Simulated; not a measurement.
**Step by step: energy of the reaction between neutral defects in Si (diamond, Fd-3m)**

This concerns the energy of the reaction between neutral defects in Si (diamond, Fd-3m). Reaction: 4 cell B → cell A + 193 Si (diamond). Negative: the products are lower in energy.

A: a supercell of 64 sites of Si (diamond, Fd-3m) with one empty Si site amid 4 P; four times P on a Si site (3 Si at 2.31 Å); the closest two of these centres are 2.3 Å apart, the farthest 3.7 Å; spin state with PBE: run without spin.

B: a supercell of 64 sites of Si (diamond, Fd-3m) with P on a Si site (4 Si at 2.37 Å); an odd number of electrons; spin state with PBE: no moments. P is a shallow donor whose extra electron spreads over the whole small cell, so the reaction energies hold for cells of this size and not for dilute P.

Method: PAW, neutral cells at 0 K with nuclei at rest, on structures from PBE. The program runs with its default PAW set. Other levels take these structures. The lattices are those relaxed with PBE, so at other levels the solids can be strained, which adds to the spread. Larger cells are relaxed from a start prepared with the learned potential CHGNet till forces fall under 0.03 eV/Å, which some starts already meet. A dispersion term (D3(BJ), or D4 for r2SCAN) was computed beside these levels and is taken off wherever the name lacks it. The PAW files were made for PBE and serve at the other functionals too. Space groups of crystals are read within 0.01 Å. Cell A has symmetry P-43m within 0.02 Å and got no random move, so less symmetric positions, which may lie lower, weren't tried.

Total energies of the cells in eV, at zero smearing width. They compare only within one column; the weights balance every element.

| cell | atoms | weight | r2SCAN | LDA |
|---|---|---|---|---|
| A: Si:4 P_Si + V_Si | 63 | +1 | -40741.70823 | -38813.20891 |
| B: Si:P_Si | 64 | −4 | -41019.91327 | -39069.98872 |
| Si (diamond) | 64 | +193/64 | -40900.05066 | -38952.79688 |

r2SCAN: (-40741.70823) − 4 × (-41019.91327) + 193/64 × (-40900.05066) = -1.270 eV.

LDA: (-38813.20891) − 4 × (-39069.98872) + 193/64 × (-38952.79688) = -0.282 eV.

What follows from the r2SCAN value: Per mole of the reaction as written, -1.270 eV × 96.485 = -122.5 kJ.
